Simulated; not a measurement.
A (9,9) blue phosphorus nanotube, off equilibrium:

```
CELL_PARAMETERS angstrom
     28.50000     0.00000     0.00000
      0.00000    28.50000     0.00000
      0.00000     0.00000     3.28000
ATOMIC_POSITIONS crystal
  P  0.76199 0.53062 0.50000
  P  0.79900 0.57086 0.00000
  P  0.73572 0.61838 0.00000
  P  0.75673 0.66886 0.50000
  P  0.68101 0.69186 0.50000
  P  0.68350 0.74648 0.00000
  P  0.60448 0.74220 0.00000
  P  0.58813 0.79438 0.50000
  P  0.51534 0.76333 0.50000
  P  0.48213 0.80676 0.00000
  P  0.42435 0.75269 0.00000
  P  0.37829 0.78215 0.50000
  P  0.34248 0.71158 0.50000
  P  0.28913 0.72351 0.00000
  P  0.27962 0.64495 0.00000
  P  0.22540 0.63791 0.50000
  P  0.24333 0.56083 0.50000
  P  0.19479 0.53567 0.00000
  P  0.23801 0.46938 0.00000
  P  0.20100 0.42914 0.50000
  P  0.26428 0.38162 0.50000
  P  0.24327 0.33114 0.00000
  P  0.31899 0.30814 0.00000
  P  0.31650 0.25352 0.50000
  P  0.39552 0.25780 0.50000
  P  0.41187 0.20562 0.00000
  P  0.48466 0.23667 0.00000
  P  0.51787 0.19324 0.50000
  P  0.57565 0.24731 0.50000
  P  0.62171 0.21785 0.00000
  P  0.65752 0.28842 0.00000
  P  0.71087 0.27649 0.50000
  P  0.72038 0.35505 0.50000
  P  0.77460 0.36209 0.00000
  P  0.75667 0.43917 0.00000
  P  0.80521 0.46433 0.50000
```

Level of theory: PBE (plane waves to 420 eV, PAW). Mesh 1×1×10. No spin polarisation. One-dimensional cell, images about 11 Å apart. A hypothetical model, rolled from the flat sheet. Fermi–Dirac width 0.02 eV.

**Question.** What forces act on the atoms (eV/Å, in the order given)?

**Answer.** 
```
atom      Fx      Fy     Fz
----  ------  ------  -----
P1    -0.094   0.053  0.000
P2     0.138  -0.023  0.000
P3    -0.107   0.018  0.000
P4     0.138   0.025  0.000
P5    -0.106  -0.020  0.000
P6     0.121   0.071  0.000
P7    -0.093  -0.055  0.000
P8     0.089   0.108  0.000
P9    -0.068  -0.084  0.000
P10    0.047   0.132  0.000
P11   -0.036  -0.102  0.000
P12   -0.001   0.140  0.000
P13    0.001  -0.108  0.000
P14   -0.049   0.131  0.000
P15    0.038  -0.101  0.000
P16   -0.091   0.107  0.000
P17    0.070  -0.082  0.000
P18   -0.122   0.069  0.000
P19    0.094  -0.053  0.000
P20   -0.138   0.023  0.000
P21    0.107  -0.018  0.000
P22   -0.138  -0.025  0.000
P23    0.106   0.020  0.000
P24   -0.121  -0.071  0.000
P25    0.093   0.055  0.000
P26   -0.089  -0.108  0.000
P27    0.068   0.084  0.000
P28   -0.047  -0.132  0.000
P29    0.036   0.102  0.000
P30    0.001  -0.140  0.000
P31   -0.001   0.108  0.000
P32    0.049  -0.131  0.000
P33   -0.038   0.101  0.000
P34    0.091  -0.107  0.000
P35   -0.070   0.082  0.000
P36    0.122  -0.069  0.000
```
